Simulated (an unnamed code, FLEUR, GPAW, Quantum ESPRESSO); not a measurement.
# Co3Os (I4/mmm, 4 atoms in the cell) computed with different codes at matched settings

Self-consistent single point, at a second geometry (lattice scaled by 0.98). First geometry:

```yaml
crystal:
  lattice:
    - [-1.82926, 1.82926, 3.64722]
    - [1.82926, -1.82926, 3.64722]
    - [1.82926, 1.82926, -3.64722]
  atoms:
    - { symbol: Co, position: [0.75000, 0.25000, 0.50000], spin: 3.0 }
    - { symbol: Co, position: [0.25000, 0.75000, 0.50000], spin: 3.0 }
    - { symbol: Co, position: [0.50000, 0.50000, 0.00000], spin: 3.0 }
    - { symbol: Os, position: [0.00000, 0.00000, 0.00000] }
```
(The spins are starting values, not results.)

Shared settings, as the unnamed code writes them: kpoints.mp_grid.grid = 7 7 7; scf.occupations.method = gaussian; scf.occupations.width = 0.272 eV. Potentials and cutoffs stand in the table.

```json
[
 {"code": "Quantum ESPRESSO", "model": "PBEsol, SSSP 1.1.2 efficiency (PBE) pseudopotentials", "ΔF from the first geometry (meV/atom)": "-84.9", "pressure (GPa)": "-13.09", "size of the net moment (μB/atom)": "0.52", "cutoff": "50 Ry"},
 {"code": "GPAW", "model": "PBEsol, GPAW PAW datasets PBEsol (made by gpaw-setup)", "ΔF from the first geometry (meV/atom)": "-82.6", "pressure (GPa)": "-11.91", "size of the net moment (μB/atom)": "0.45", "cutoff": "800 eV"},
 {"code": "FLEUR", "model": "PBEsol, all-electron FLAPW (FLEUR), scalar-relativistic valence", "ΔF from the first geometry (meV/atom)": "–", "pressure (GPa)": "–", "size of the net moment (μB/atom)": "0.44", "cutoff": "Kmax 3.5 1/bohr"},
 {"code": "unnamed code", "model": "PBEsol, PAW files made with PBE", "ΔF from the first geometry (meV/atom)": "-86.0", "pressure (GPa)": "-12.68", "size of the net moment (μB/atom)": "0.45", "cutoff": "420 eV"}
]
```

For Quantum ESPRESSO (by 0.4 GPa) the energy change implies a higher mean pressure, against the two pressures, than for the other programs: a sign of finite-basis (Pulay) stress.

A dash marks a value that a program does not give, or that is left out as unsure.

On the unnamed code's run: spin-orbit coupling is off. The magnetic order is the one reached from the typed start; others were not searched systematically.

The spread over the programs that give each value: ΔF from the first geometry within 3.4 meV/atom; pressure within 1.18 GPa; size of the net moment within 0.08 μB/atom.

FLEUR treats all electrons, but the usual bases taken here (sphere radii, linearisation, local orbitals, empty states) were not tested for convergence, so the values are no reference for the others. The unnamed code's pressure is given at a fixed set of plane waves, as the other plane-wave codes print theirs; with its correction for the finite basis it is -12.55 GPa.

The starting cell comes from a database of computed structures (which also holds hypothetical and non-ambient phases and stackings), without a prior relaxation at this level. Its lattice was rescaled by a random factor within 2.5 % of one. For this run, on top of that: lattice scaled by 0.98.

Left out of this page: SIESTA (unsound by tests on forces, stress, charge or solver warnings).

Keys are those of the unnamed code.
